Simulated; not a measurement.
Consider a (001) superlattice of 5 layers of AlN and 3 of TiN (both in the rock salt type), in-plane lattice that of AlN; the cell holds Al5N8Ti3 (AlN held in this type, which need not be the stable form).

All values below come from PBE (plane waves to 420 eV, PAW). Scalar-relativistic, without spin–orbit coupling; the runs are not spin-polarised. Its k-point mesh 13×13×3, Fermi–Dirac width 0.05 eV.

Question: Predict its period.

Answer: The period is 16.77 Å, the in-plane lattice vector is 2.878 Å and the strain of bulk TiN held on this lattice, in plane and along the normal is -4.15 %, then +1.80 %.
